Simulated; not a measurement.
Starting geometry of a relaxation of a model of amorphous Hf18O39Al2, as a machine-learned potential (CHGNet) left it. It is a model cell: composition and starting density were chosen by hand, and all elements were melted together.

```yaml
crystal:
  lattice:
    - [9.10442, 0.00000, 0.00000]
    - [0.00000, 9.10442, 0.00000]
    - [0.00000, 0.00000, 9.10442]
  atoms:
    - { symbol: Hf, position: [0.23126, 0.76163, 0.47680] }
    - { symbol: Hf, position: [0.58271, 0.64689, 0.74016] }
    - { symbol: Hf, position: [0.97925, 0.04926, 0.39923] }
    - { symbol: Hf, position: [0.19426, 0.74668, 0.81167] }
    - { symbol: Hf, position: [0.04778, 0.43932, 0.59921] }
    - { symbol: Hf, position: [0.71980, 0.08818, 0.12780] }
    - { symbol: Hf, position: [0.84067, 0.74530, 0.04783] }
    - { symbol: Hf, position: [0.84449, 0.68345, 0.39320] }
    - { symbol: Hf, position: [0.14144, 0.97103, 0.07231] }
    - { symbol: Hf, position: [0.25046, 0.35025, 0.89419] }
    - { symbol: Hf, position: [0.95384, 0.15299, 0.76928] }
    - { symbol: Hf, position: [0.53985, 0.47391, 0.13138] }
    - { symbol: Hf, position: [0.71260, 0.30485, 0.48375] }
    - { symbol: Hf, position: [0.62184, 0.28559, 0.82885] }
    - { symbol: Hf, position: [0.21201, 0.59182, 0.17284] }
    - { symbol: Hf, position: [0.38798, 0.44169, 0.49429] }
    - { symbol: Hf, position: [0.40233, 0.03597, 0.66114] }
    - { symbol: Hf, position: [0.51762, 0.81621, 0.25011] }
    - { symbol: O, position: [0.65980, 0.29925, 0.05336] }
    - { symbol: O, position: [0.55673, 0.88237, 0.71585] }
    - { symbol: O, position: [0.73766, 0.63351, 0.89850] }
    - { symbol: O, position: [0.80408, 0.31066, 0.69600] }
    - { symbol: O, position: [0.55560, 0.37856, 0.34134] }
    - { symbol: O, position: [0.78039, 0.11498, 0.90278] }
    - { symbol: O, position: [0.61571, 0.12163, 0.58969] }
    - { symbol: O, position: [0.70588, 0.88078, 0.38133] }
    - { symbol: O, position: [0.92479, 0.97949, 0.16202] }
    - { symbol: O, position: [0.18130, 0.51604, 0.40627] }
    - { symbol: O, position: [0.41960, 0.18962, 0.82431] }
    - { symbol: O, position: [0.23648, 0.80867, 0.22888] }
    - { symbol: O, position: [0.73473, 0.71091, 0.59028] }
    - { symbol: O, position: [0.19071, 0.56921, 0.94882] }
    - { symbol: O, position: [0.88130, 0.99871, 0.61280] }
    - { symbol: O, position: [0.01620, 0.82752, 0.41416] }
    - { symbol: O, position: [0.66379, 0.87994, 0.07693] }
    - { symbol: O, position: [0.49898, 0.46476, 0.89427] }
    - { symbol: O, position: [0.36283, 0.66773, 0.66791] }
    - { symbol: O, position: [0.86708, 0.47040, 0.45597] }
    - { symbol: O, position: [0.32278, 0.39151, 0.12576] }
    - { symbol: O, position: [0.57416, 0.44338, 0.62478] }
    - { symbol: O, position: [0.03616, 0.36524, 0.80987] }
    - { symbol: O, position: [0.39753, 0.92618, 0.43868] }
    - { symbol: O, position: [0.12511, 0.15038, 0.93721] }
    - { symbol: O, position: [0.43233, 0.66470, 0.10630] }
    - { symbol: O, position: [0.80458, 0.17484, 0.32689] }
    - { symbol: O, position: [0.26305, 0.40261, 0.67478] }
    - { symbol: O, position: [0.36197, 0.20973, 0.49022] }
    - { symbol: O, position: [0.69491, 0.63725, 0.22408] }
    - { symbol: O, position: [0.17199, 0.09104, 0.27272] }
    - { symbol: O, position: [0.29714, 0.90044, 0.92956] }
    - { symbol: O, position: [0.98171, 0.63339, 0.18463] }
    - { symbol: O, position: [0.07250, 0.65809, 0.63864] }
    - { symbol: O, position: [0.03519, 0.21531, 0.54290] }
    - { symbol: O, position: [0.49994, 0.05658, 0.20854] }
    - { symbol: O, position: [0.01483, 0.83007, 0.93232] }
    - { symbol: O, position: [0.21104, 0.92044, 0.64496] }
    - { symbol: O, position: [0.41903, 0.64445, 0.38443] }
    - { symbol: Al, position: [0.35761, 0.09495, 0.33610] }
    - { symbol: Al, position: [0.70093, 0.92527, 0.58096] }
```

The numbers are results of PBE, scalar-relativistic without spin-orbit coupling (plane waves to 420 eV, PAW), not measurements. Sampling: the zone centre alone; Fermi-Dirac width 0.02 eV; no spin polarisation. The cell is held.

Bonds are counted up to Hf-Hf 3.34 Å, Hf-O 2.68 Å, Hf-Al 3.00 Å, O-O 1.58 Å, O-Al 2.24 Å, Al-Al 2.66 Å. Two cations that share two anions don't count as bonded, nor two that share one unless they lie closer than Hf-Hf 3.25 Å, Hf-Al 2.92 Å, Al-Al 2.59 Å.

Q: What does the relaxation do?

A: The energy falls by 4 meV/atom in 7 steps, and the largest force component goes from 0.72 to 0.016 eV/Å. The run converged. Stress components of up to 2.0 GPa stay. Mean coordination at one set of cut-offs (metal atoms count anions alone where O, N, F or Cl are present): Hf 6.44 to 6.44, O 3.21 to 3.21, Al 4.50 to 4.50.

Q: Which 6 atoms move most, and how (Å, apart from the cell's own change and a common shift)?

A: 
```json
[
 {"atom": "O50", "dx": "-0.05", "dy": "-0.20", "dz": "0.16"},
 {"atom": "O57", "dx": "0.17", "dy": "0.08", "dz": "0.12"},
 {"atom": "O21", "dx": "-0.09", "dy": "-0.11", "dz": "0.05"},
 {"atom": "O55", "dx": "-0.09", "dy": "0.07", "dz": "-0.07"},
 {"atom": "Hf5", "dx": "-0.08", "dy": "-0.05", "dz": "0.10"},
 {"atom": "Hf17", "dx": "0.02", "dy": "0.08", "dz": "-0.10"}
]
```
